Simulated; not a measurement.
rock salt KF, (110) cell, on its own PBE lattice.

```
CELL_PARAMETERS angstrom
      3.83252     0.00000     0.00000
      0.00000     5.42000     0.00000
      0.00000     0.00000     3.83252
ATOMIC_POSITIONS crystal
  K  0.00000 0.00000 0.00000
  F  0.00000 0.50000 0.00000
  K  0.50000 0.50000 0.50000
  F  0.50000 0.00000 0.50000
```

Values marked by level come from PBE (plane waves to 420 eV, PAW); PBE with spin-orbit coupling (plane waves to 420 eV, PAW); HSE06 (plane waves to 420 eV, PAW). Geometries and values that name no level are of the first. Values not marked SOC have no spin–orbit coupling; PBE gaps are too small against experiment. Its k-point mesh 8×6×8, Fermi–Dirac width 0.01 eV. HSE06 ran on meshes of its own (5×4×5); its edges and gaps are taken over the mesh and over extra points off it, mostly where PBE has its edges.

All levels ran on one geometry.

```
level     mesh  gap (eV)  valence edge over the mean potential (eV)  conduction edge (eV)
-------  -----  --------  -----------------------------------------  --------------------
PBE      8×6×8      5.96                                      -1.54                  4.43
HSE06    5×4×5      7.94                                      -3.12                  4.82
PBE+SOC  8×6×8      5.94                                      -1.52                  4.43
```
